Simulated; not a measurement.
# A computed series for ZnGeP2: response to strain

Take ZnGeP₂ in the chalcopyrite structure (space group I-42d, No. 122; a = 5.500 Å, c = 10.845 Å) as the base. Axes: x, y, z lie along a, b, c of the conventional cell.

Strains are applied to the cell and any free atomic positions relax.

Level of theory: plane-wave PAW DFT at the PBE level (unnamed code 420 eV), no spin-orbit coupling.

Notes on the quantities. energy relative to the base: free energy F; pressure: mean of the normal stresses, compression positive; band gap: an upper bound: an edge found on the path is not a true extremum; the base alone.

```
case                            energy relative to the base  volume per atom   pressure  band gap
------------------------------  ---------------------------  ---------------  ---------  --------
base                                             0 meV/atom         20.50 Å³   0.00 GPa   1.14 eV
uniaxial strain ε_xx = +1.50 %                +1.7 meV/atom         20.81 Å³  -1.07 GPa   1.06 eV
uniaxial strain ε_xx = +2.25 %                +3.8 meV/atom         20.96 Å³  -1.57 GPa   1.00 eV
uniaxial strain ε_xx = +3.00 %                +6.7 meV/atom         21.12 Å³  -2.05 GPa   0.94 eV
```

No phonon test of stability was made.
